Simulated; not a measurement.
## an ordered model of crystalline InGaZnO4 (ordered Ga and Zn layers): the defect O interstitial started as a split pair with O

These are PBE, PAW (plane waves to 420 eV) values and carry that method's errors. Cell: 189 sites, 3×3×1 repeats of a cell of 21 atoms; final energies on a 2×2×1 Γ-centred mesh. Site at the start: split with O(2). Finite-size correction: monopole term and site-potential alignment. Dielectric constants: PBE linear response of the host. Host gap at this level: 1.11 eV. A cell of this size leaves errors of a few tenths of an eV. Levels are measured in PBE's own, too narrow, gap. Spin–orbit coupling is left out. Each state is the lowest found from its start.

The name describes the start; the neighbours show where the atoms ended.

Charges with a result: 0, −1, −2. Others weren't obtained, and one of them could lie lower, also by skipping a charge.

```tsv
charge	moment (μB)	point group	largest move off a lattice site (Å)	neighbours of the last O atom of the defect at the end (Å)	image correction with alignment (eV)	above the lowest spin state (eV)
0	0.0	Cs	0.38	O 1.46, Zn 1.96, In 2.13, O 2.65	0.00	0.00
0	not spin-polarised	Cs	0.38	O 1.46, Zn 1.96, In 2.13, O 2.65	0.00	0.00
−1*	quenched	Cs	0.38	O 1.46, Zn 1.96, In 2.13, O 2.65	–	0.00
−2*	not spin-polarised	–	0.38	O 1.46, Zn 1.96, In 2.14, O 2.65	–	0.00
```

* At this level the carrier isn't localised at the defect: at charge −1 electrons occupy the conduction band; at charge −2 electrons occupy the conduction band. Such a state is shallow or no state of the defect, and this cell gives it no level.

Point groups are those of the whole cell at tolerances of 0.03 and 0.1 Å ("near" where only the looser one holds); none is given for unsettled states.

Starting moments that weren't kept: charge 0 began with 2 μB and ended with 0.0; charge −1 began with 1 μB and ended with 0.0.

Not the lowest form: the same atoms on another site or from another start ended lower, by 0.14 eV at charge 0.

Flagged in the runs: a doubtful potential alignment, a host whose relaxation on this sampling wasn't shown to rest.
